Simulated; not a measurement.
## Defect calculation: C on the B site (broken-bond start) in zinc-blende BN

Calculation: PBE, PAW (plane waves to 420 eV). The supercell holds 64 host sites (2×2×2 repeats of the unit cell), with a 2×2×2 shifted k-point sampling for the final energies. Sites at the start: the B site; started 0.95 Å off site, one bond broken. Finite-size correction: monopole term and site-potential alignment. Dielectric constants: PBE linear response of the host. Host gap at this level: 4.46 eV. Finite-size and sampling errors can reach tenths of an eV here. The semilocal functional narrows the gap, so deep levels can fall outside it. Spin–orbit coupling is left out. Each state is the lowest found from its start.

Formation energies E_f are given with the Fermi level at the valence-band maximum. Chemical conditions: B-rich (Δμ(B) = 0.00 eV, Δμ(C) = -0.53 eV, bounded by B13C2 (R-3m); only phases computed here count, gases as isolated molecules at 0 K). Reference phases: B: alpha boron, C: graphite.

```csv
charge,moment (μB),largest move off a lattice site (Å),image correction with alignment (eV),"E_f, B-rich (eV)"
+1,not spin-polarised,0.06,0.37,2.81
0,1.0,0.30,0.01,7.14
−1,not spin-polarised,0.62,0.30,11.37
```

No other site or start that was run ended lower by more than 0.1 eV.

Transition levels above the valence-band maximum: ε(+1/0) = 4.33 eV; ε(0/−1) = 4.22 eV. On the lower envelope of the bound states, inside the gap: (+1/−1) at 4.28 eV; the others aren't thermodynamic.
